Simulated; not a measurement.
Band offset of ZnS/CdS (10-10) on CdS by the potential line-up, from a (10-10) superlattice of 4 layers of ZnS and 4 of CdS (both in the wurtzite type), in-plane lattice that of CdS; the cell holds Zn8S16Cd8 (ZnS held in this type, which need not be the stable form). Offsets are the edge of CdS less that of ZnS.

Values marked by level come from PBE (plane waves to 420 eV, PAW); HSE06 (plane waves to 420 eV, PAW). Geometries and values that name no level are of the first. Scalar-relativistic, without spin–orbit coupling; PBE gaps are too small against experiment. Its k-point mesh 6×4×1, Fermi–Dirac width 0.01 eV. HSE06 ran on meshes of its own (5×3×3); its edges and gaps are taken over the mesh and over extra points off it, mostly where PBE has its edges.

| quantity (eV) | ZnS | CdS |
|---|---|---|
| valence edge over the bulk's mean potential (HSE06) | 0.840 | 0.252 |
| conduction edge over the same (HSE06) | 3.105 | 2.374 |

In the superlattice the mean electrostatic potential energy in CdS lies +0.470 eV against that in ZnS (PBE).

**Question.** Work out the offsets and the type of alignment.

**Answer.** Valence: 0.252 − (0.840) + (+0.470) = -0.12 eV. Conduction: 2.374 − (3.105) + (+0.470) = -0.26 eV. The junction is type II (staggered).
